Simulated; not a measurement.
SrTe (Pm-3m, No. 221, 2 atoms in the cell; start mp-10653; a measured phase of this formula has another space group), treated with PBE0 (PAW).

Numerical settings: plane-wave cutoff 460 eV, 6×6×6 k mesh, Fermi–Dirac smearing 0.01 eV, scalar-relativistic PAW data made under PBE.

Cell (relaxed with PBEsol):

```xyz
2
Lattice="4.0147 0.0000 0.0000 0.0000 4.0147 0.0000 0.0000 0.0000 4.0147" Properties=species:S:1:pos:R:3 pbc="T T T"
Sr     0.0000     0.0000     0.0000
Te     2.0074     2.0074     2.0074
```

Q: Estimate the band gap and Γ–Γ gap that the calculation returns.

A: 
band gap: 1.65 eV (on the SCF k mesh)
Γ–Γ gap: 2.94 eV

Note: cell and atoms aren't relaxed at this level (pressure 1.6 GPa).

Spin–orbit coupling is not included; with these elements it can move the gap by several tenths of an eV or more.

A start named mp-… is a Materials Project structure, which need not be a measured phase.

The program is a quantum-chemistry and plane-wave code.
